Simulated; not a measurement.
# The (101) surface of orthorhombic GeS in its 1x1 cell (cut with top plane Ge, bottom plane Ge), relaxed from an ideal cut (the real face may reconstruct), outermost plane spacing 0.34 Å in the ideal cut (one of several cuts of this face), with 2 S a cell over the bulk's ratio, from a spin-polarised start (in the relaxation 4 Ge–S bonds formed)

The numbers are results of PBE with D3(BJ) dispersion (plane waves to 420 eV, PAW), not measurements.

Slab: 30 atoms, Ge14S16, 14.0 Å thick at the start; k 7x3x1, smearing 0.025 eV, dipole-corrected; all atoms relaxed; held to the start's symmetry, so lower structures may exist; spin-polarised from one start with parallel moments (other orders not tried), no spin-orbit, no U. The slab shows no gap over 0.04 eV on its mesh. The starting moment vanished.

```
Item                                                                                          Result
-------------------------------------------------------------------  -------------------------------
work function of the top face                                                                5.24 eV
ionisation potential (bulk valence edge below the top vacuum level)                          5.31 eV
energy released by relaxation                                                                1.81 eV
cost                                                                 around 110 core-minutes (rough)
```
